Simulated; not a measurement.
Cubic perovskite RbCdF3 was calculated with rVV10 (plane waves, PAW).

Numerical settings: plane-wave cutoff 500 eV, scalar-relativistic PAW data made under PBE.

Computed at the level's own relaxed cell.

Problem. Estimate the volume per atom and equilibrium lattice constant a that the calculation returns.

Solution. 
volume per atom: 17.70 Å³/atom
equilibrium lattice constant a: 4.456 Å

Note: the relaxation could not lower the start's symmetry, so the cell can be a saddle point above a distorted one.

Static lattice: no zero-point or thermal effects.
